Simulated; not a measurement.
**ZrSiO4 with two functionals, pressure 100 GPa**

The parent structure is ZrSiO$_{4}$ (space group I4_1/amd, No. 141; a = 6.678 Å, c = 6.024 Å).

(Cell as relaxed with PBE.)

Levels (PAW, earlier PAW set): PBE (420 eV, no SOC); r2SCAN (500 eV, no spin-orbit coupling).

Each level relaxes its own structure.

```
base                      PBE    r2SCAN
-------------------  --------  --------
volume per atom      11.19 Å³  10.95 Å³
lattice parameter a   6.678 Å   6.623 Å
```

The change: a hydrostatic pressure of 100 GPa.

```
quantity                           PBE  r2SCAN
-----------------------------  -------  ------
shortest interatomic distance  1.528 Å     [?]
c/a ratio                        0.919     [?]
```

Question: What does r2SCAN give?

Answer: 
- shortest interatomic distance, r2SCAN: 1.519 Å
- c/a ratio, r2SCAN: 0.918

PBE's shortest interatomic distance lies 0.0082 Å above r2SCAN's (0.5 %). Neither level is exact; r2SCAN is the comparison here, not a measurement.

Load acts through the strain it causes; cell and atoms are relaxed under it. No phonon test of stability was made. No other phases were tried under pressure.
